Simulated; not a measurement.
Symmetric slabs, relaxed from ideal cuts in 1x1 cells, of elemental solids: work function (eV) by functional, in the program (plane waves, PAW). All structures are PBE's; the other columns are single points with references at the same level. No spin-orbit coupling, Hubbard U or dispersion. The rows are a random draw from the class, without slabs that broke up, higher cuts of a face and adsorbates that left their site.

```tsv
system	PBE (eV)	r2SCAN (eV)
bcc W (100), ideal cut with outer spacing 1.59 Å	4.10	4.07
bcc W (221), ideal cut with outer spacing 0.53 Å	4.29	4.32
hcp Ru (30-31), ideal cut with outer spacing 0.39 Å	4.81	4.81
bcc Rb (111), ideal cut with outer spacing 1.64 Å	2.14	2.09
fcc Cu (332), ideal cut with outer spacing 0.39 Å	4.64	4.65
hcp Ti (11-20), ideal cut with outer spacing 1.47 Å	3.27	3.26
fcc Al (310), ideal cut with outer spacing 0.64 Å	4.23	?
fcc Al (221), ideal cut with outer spacing 0.67 Å	4.09	4.14
```

Question: Fit a straight line y = a·x + b by least squares to the 7 complete rows (x: PBE (eV); y: r2SCAN (eV)).

Answer: the means are x̄ = 3.9057 and ȳ = 3.9057; Σ(x − x̄)² = 5.0982 and Σ(x − x̄)(y − ȳ) = 5.2151, so a = 1.023 and b = ȳ − a·x̄ = -0.090. The largest residual is 0.046.

Question: What does the line predict for the withheld row, fcc Al (310), ideal cut with outer spacing 0.64 Å, and what did the calculation give?

Answer: the line gives 4.24; the calculation gave 4.31, a miss of 0.07, larger than any residual of the fitted rows.

The program is an electronic-structure code.
